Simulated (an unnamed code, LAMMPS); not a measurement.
Crystalline Si, 1000 atoms, one frame of classical dynamics at 300 K, cell scaled from the potential's lattice parameter to the PBE one and held

Cell 27.35 × 27.35 × 27.35 Å, Si1000, 1000 atoms. Prepared with modified Tersoff potential of Kumagai et al. (Si.tersoff.mod) (LAMMPS): 30 ps at 300 K at fixed volume, last frame. 

The numbers are results of PBE, support functions at accuracy medium on the grid of 420 eV (PAW; the unnamed code), not measurements.

Basis: localised support functions (accuracy medium) on a full density matrix. k-points: zone centre alone; occupations: Fermi-Dirac, 0.026 eV; spin polarisation not allowed. Spin-orbit coupling is left out.

The energy of this one frame (with the electrons' smearing term) over the static perfect crystal, per atom is 27 meV/atom and the Kohn-Sham gap of the cell on its k-mesh is 0.52 eV. The coordination (neighbours within 2.791 Å) comes out as 100.0 % 4-fold and the Si-Si bonds, mean ± spread is 2.371 ± 0.046 Å. The bond angles, mean ± spread is 109.4° ± 2.7°. The pressure (static part) comes out as 0.18 GPa and the cost of the final run is very roughly 70 core-minutes, 12 SCF iterations, 19 GiB.
